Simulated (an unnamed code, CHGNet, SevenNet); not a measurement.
**How well does each level of theory give the cohesive energy of antifluorite Na2O?**

Reference value: 3.05 ± 0.03 eV/atom (worked out here from tabulated enthalpies at 298 K, copied from a table, unchecked, brought to a static lattice with a Debye model, atoms in their spin–orbit ground levels; inputs from the CRC Handbook).

| level (code) | value (eV/atom) | cell (Å³/atom) |
|---|---|---|
| CHGNet-r²SCAN | 2.86 | 13.71 |
| SevenNet-0 | 2.95 | 14.54 |
| LDA (unnamed code) | (withheld) | 13.16 |
| PBE (unnamed code) | 2.96 | 14.56 |
| PBEsol (unnamed code) | (withheld) | 14.03 |
| r²SCAN (unnamed code) | 3.02 | 13.85 |
| B3LYP (VWN-RPA form) (unnamed code) | (withheld) | 14.08 |
| HSE06 (unnamed code) | 2.81 | 13.93 |
| PBE0 (unnamed code) | 2.81 | 13.92 |
| r²SCAN0 (unnamed code) | 2.86 | 13.52 |
| r²SCANh (unnamed code) | 2.96 | 13.71 |
| Hartree–Fock (unnamed code) | (withheld) | 13.76 |

### Question
Fill in the missing entries.

### Answer

- LDA (unnamed code), value (eV/atom): 3.51
- PBEsol (unnamed code), value (eV/atom): 3.12
- B3LYP (VWN-RPA form) (unnamed code), value (eV/atom): 2.84
- Hartree–Fock (unnamed code), value (eV/atom): 1.64

Errors against the reference: CHGNet-r²SCAN -0.19 eV/atom, SevenNet-0 -0.10 eV/atom, LDA +0.46 eV/atom, PBE -0.09 eV/atom, PBEsol +0.07 eV/atom, r²SCAN -0.03 eV/atom, B3LYP (VWN-RPA form) -0.21 eV/atom, HSE06 -0.24 eV/atom, PBE0 -0.24 eV/atom, r²SCAN0 -0.19 eV/atom, r²SCANh -0.09 eV/atom, Hartree–Fock -1.41 eV/atom.

Leaving aside CHGNet-r²SCAN (doubt noted below), SevenNet-0 (doubt noted below): Once the reference is moved by up to 0.20 eV/atom (a margin picked here for doubts on the reference and the settings) and values within 0.03 eV/atom count as equal, the nearest can be r²SCAN (-0.03 eV/atom), PBEsol (+0.07 eV/atom), PBE (-0.09 eV/atom), r²SCANh (-0.09 eV/atom), r²SCAN0 (-0.19 eV/atom), B3LYP (VWN-RPA form) (-0.21 eV/atom), HSE06 (-0.24 eV/atom) or PBE0 (-0.24 eV/atom). Among them Hartree–Fock (-1.41 eV/atom) misses by most.

Free atoms are spin-polarised, in the lowest state found; at levels without +SOC their spin–orbit coupling is left out.  CHGNet-r²SCAN, SevenNet-0: free atoms can lie outside what these potentials were trained on. Each level is taken at its own relaxed cell. Cutoffs and k meshes differ between the levels. The unnamed code's density-functional and Hartree–Fock values are scalar-relativistic unless marked +SOC, with PAW data made under PBE.

Machine-learned potentials (CHGNet-r²SCAN, SevenNet-0) are trained on DFT data: a solid inside that data is no test of them.

Differences are worked out from the printed values.
